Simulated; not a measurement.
```xyz
40
Lattice="-4.9742 5.0146 5.0040 5.0011 -4.9292 4.9455 4.9815 4.9365 -4.9187" Properties=species:S:1:pos:R:3 pbc="T T T"
In    -2.5303     2.5131     2.5622
Ga     2.5327     2.4502     2.5510
Ga     2.4851    -2.3657     2.4485
In     2.5169     2.4294    -2.4988
In     0.0237     2.5800     4.7183
In     0.3478     5.0239     2.5169
In     4.7719     4.9432    -2.4488
Ga     2.5182     0.3782     4.9356
Ga    -2.4939     4.6955     5.1174
Ga    -0.0236     7.3732     0.2902
In     0.3457     0.0379     7.5032
In     2.4555     4.6488     0.0684
Ga     4.5513     0.0331     2.5160
In     7.5083     0.3274    -0.0140
In     4.9672     2.4492     0.3996
In     4.9670    -2.3943     4.6012
O      3.5302     6.1394    -1.0131
O      1.1377     3.3535     1.2753
O     -1.1337     1.5417     1.1847
O      6.1465     1.6404    -1.2205
O      3.8564     3.4127    -1.1395
O      1.3301     1.1431     3.4805
O     -1.2538     4.0552     3.6283
O      3.6603     3.7606     5.9887
O      1.1881     1.5383     6.1287
O      3.7622     3.7940     1.6871
O      6.0711     3.4359     3.9809
O     -1.0893     3.5260     6.2872
O      3.9452     1.5925     3.7725
O      6.0687     1.0102     1.5985
O      3.7735     6.2471     3.3606
O      6.0786    -0.9986     3.3743
O      1.6325     3.7955     3.8532
O      1.5964    -1.0739     6.0128
O      1.3238    -1.0777     1.5300
O     -1.1809     5.9947     1.3838
O      3.3414     1.1018     1.2157
O      3.3496    -1.0134     3.8294
O      1.5739     1.0809    -0.9806
O      1.5069     6.2923     1.0998
```

The mixing enthalpy is taken against the end members in the bixbyite type (which need not be the stable form of Ga2O3), relaxed in the same cell and mesh.

Calculation: PBE (plane waves to 420 eV, PAW). Scalar-relativistic, without spin–orbit coupling; PBE gaps are too small against experiment. Its k-point mesh 3×3×3, Fermi–Dirac width 0.01 eV.

Question: Give the composition and order of this alloy cell, and its volume, bond lengths, mixing enthalpy and gap.

Answer: A 40-atom cell of (In,Ga)2O3 started in the bixbyite structure, site fractions In 0.625, Ga 0.375, short-range order +0.20 in the first shell of the mixed sites (0 is random, a negative value favours unlike neighbours), space group P1 at the end.
| Property | Result |
|---|---|
| volume per atom | 12.35 Å³ |
| In–O bonds | 2.202 Å on average, from 2.100 to 2.303 (60) |
| Ga–O bonds | 2.054 Å on average, from 1.938 to 2.229 (35) |
| mixing enthalpy per site of the mixed sublattice | 76 meV |
| departure of the mean lattice parameter from Vegard's line | under 0.15 %, inside the noise of the relaxations |
| PBE gap over the mesh and listed points off it | 1.16 eV |
